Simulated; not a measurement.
Consider CdSiP2 in the chalcopyrite structure (space group I-42d, No. 122; a = 5.6441 Å, c = 10.5000 Å).

Now apply this change: a hydrostatic pressure of 0.9 GPa.

Levels (PAW): PBEsol (420 eV, spin-orbit coupling left out); r2SCAN (500 eV, scalar-relativistic without spin-orbit coupling); HSE06 (420 eV, no SOC).

At the geometry relaxed with PBEsol, these levels gave the following band gaps, in shuffled order: (a) 1.57 eV, (b) 1.21 eV, (c) 1.97 eV.

Task: Match each gap to its level.

Result: (a) r2SCAN; (b) PBEsol; (c) HSE06.

Single points use the geometry relaxed with PBEsol. Load acts through the strain it causes; cell and atoms are relaxed under it. No phonon test of stability was made.
